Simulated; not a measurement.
Defect migration in wurtzite AlN with all lengths changed by -1 %: N vacancy, charge state +1. These are PBE, PAW (plane waves to 420 eV) values and carry that method's errors.

Cell of 72 host sites held at the strained lattice (strain from the relaxed PBE one, atoms relaxed); a 2×2×2 k-point mesh shifted by half a step along c; Fermi-Dirac width 0.01 eV, spin-restricted; finite-size errors left in. Static, classical nuclei. The charge state is imposed; whether it is stable for some Fermi level was not computed. Forms of the defect that were not tried may lie lower.

The step: one N atom jumps into the vacancy from a nearby N site; the atom moves 4.36 Å along (-0.67, -1.33, -0.50) of the unit cell; the moving atom starts with neighbours 3 Al at 1.88, Al at 1.89 Å and ends with 3 Al at 1.88, Al at 1.90 Å.

### Question
Predict the migration barrier of this step from PBE, PAW.

### Answer
203.4 kcal/mol (8.82 eV), the same both ways. This is for a long direct jump, not the vacancy's easiest way to move: shorter N jumps (3.08 and 3.02 Å) in the same cell have barriers of 4.38 and 4.56 eV, and can reach the same site in succession. At the saddle the moving atom has neighbours 2 Al at 1.88, Al at 1.93, Al at 2.22, 2 Al at 2.43; 2 N at 2.39 Å. The saddle point's order was not checked, and it lies on a symmetry element of the cell, where a band can be held.
